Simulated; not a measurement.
Input and output of a self-consistent single point for CsH in the CsCl-type structure (P4mm through one displaced atom, 2 atoms in the cell) (unnamed code). This is the high-pressure structure; at ambient pressure CsH has the rock-salt structure.

Method of the run: LDA (PW92), default PAW files made with PBE (plane waves; the unnamed code).

The change in words: lattice scaled by 0.98; kpoints.mp_grid.grid: 7 7 7 → 9 9 9. Reference geometry:
```
CELL_PARAMETERS angstrom
      3.79932     0.00000     0.00000
      0.00000     3.79932     0.00000
      0.00000     0.00000     3.79932
ATOMIC_POSITIONS crystal
  Cs 0.00000 0.00000 0.01316
  H  0.50000 0.50000 0.50000
```

Reference input (self-consistent single point, DFT, LDA (PW92), plane waves, default PAW files made with PBE): basis.ecutwfc = 420 eV; kpoints.mp_grid.grid = 7 7 7; hamiltonian.xc = lda; hamiltonian.pseudopotentials = {kind: paw} (the program's default PAW files); scf.occupations.method = fixed. This run's input differs from it in these lines:

Unnamed-code input:
```diff
@@ -3,5 +3,5 @@
   lattice:
-    - [3.799318, 0.000000, 0.000000]
-    - [0.000000, 3.799318, 0.000000]
-    - [0.000000, 0.000000, 3.799318]
+    - [3.723332, 0.000000, 0.000000]
+    - [0.000000, 3.723332, 0.000000]
+    - [0.000000, 0.000000, 3.723332]
   atoms:
@@ -12,3 +12,3 @@
 kpoints:
-  mp_grid: { grid: [7, 7, 7] }
+  mp_grid: { grid: [9, 9, 9] }
 hamiltonian:
```

Output (repeated stretches shortened):

```
SCF iter   1: F=—  HF=-5520.963598 eV  |F-HF|=—  |Δ(HF+E_count)|=         —  Δρ=8.97e-3  dr2=5.00e-2  ethr=1.77e-3  ⟨swp⟩=4.5  Hψ=4344  notcnv=0  defer=141
all-band conjugate gradients solve this SCF's bands
preconditioner: auto → none
SCF iter   2: F=—  HF=-5520.945338 eV  |F-HF|=—  |Δ(HF+E_count)|=   1.83e-2  Δρ=1.60e-3  dr2=1.07e-3  ethr=5.00e-4  ⟨swp⟩=2.3  Hψ=1468  notcnv=0  defer=150
SCF iter   3: F=—  HF=-5520.945145 eV  |F-HF|=—  |Δ(HF+E_count)|=   1.93e-4  Δρ=6.11e-4  dr2=1.29e-4  ethr=1.07e-5  ⟨swp⟩=2.1  Hψ=1066  notcnv=0  defer=150
SCF iter   4: F=—  HF=-5520.945147 eV  |F-HF|=—  |Δ(HF+E_count)|=   2.24e-6  Δρ=8.82e-5  dr2=1.69e-6  ethr=1.29e-6  ⟨swp⟩=2.0  Hψ=986  notcnv=0  defer=123
SCF iter   5: F=—  HF=-5520.945148 eV  |F-HF|=—  |Δ(HF+E_count)|=   3.96e-7  Δρ=1.12e-5  dr2=7.01e-8  ethr=1.69e-8  ⟨swp⟩=2.8  Hψ=1023  notcnv=0  defer=27
SCF iter   6: F=-5520.945148 eV  HF=-5520.945148 eV  |F-HF|=1.18e-10  |Δ(HF+E_count)|=   2.90e-8  Δρ=1.39e-6  dr2=7.62e-10  ethr=7.01e-10  ⟨swp⟩=5.3  Hψ=4597  notcnv=0
SCF 1 converged in 6 iterations: F = -5520.945148 eV  dr2 = 7.62e-10
Free energy (F): -5520.945148 eV
Internal energy: -5520.945148 eV  (E = F + TS)
E sigma→0 (E₀):  -5520.945148 eV
Fermi energy:    4.561374 eV
--- Forces (eV/Å), atoms counted from 1 ---
  atom   1  Cs     0.00000000     0.00000000    -0.02247933
  atom   2  H     -0.00000000     0.00000000     0.02248004
--- Stress (GPa, compression-positive) ---
       -1.100507       0.000000      -0.000000
        0.000000      -1.100507       0.000000
       -0.000000       0.000000      -1.098145
  P = ⅓ Tr σ = -1.0997 GPa (-10.997 kbar)
  The stress holds the Pulay correction. Without it, at fixed plane waves, as pw.x and ABINIT print it: P = -1.1275 GPa
```

The run converged in 6 iterations. Against the reference run the free energy falls by 14.8 meV/atom, the pressure goes from -1.79 to -1.10 GPa, the largest force goes from 0.016 to 0.022 eV/Å and the gap on the mesh hardly changes (2.795 to 2.790 eV).

The starting cell comes from a database of computed structures (which also holds hypothetical and non-ambient phases and stackings), without a prior relaxation at this level. Its lattice was rescaled by up to half a per cent. One atom was moved a little off its site on purpose. For this run, on top of that: lattice scaled by 0.98. The unnamed code's pressure includes its estimate of the finite-basis (Pulay) stress. Another mesh or the band path of this cell gives a smaller gap, so this value is not converged in the mesh. As lattice and mesh change together, the nearly equal gaps don't show how the gap responds to compression.
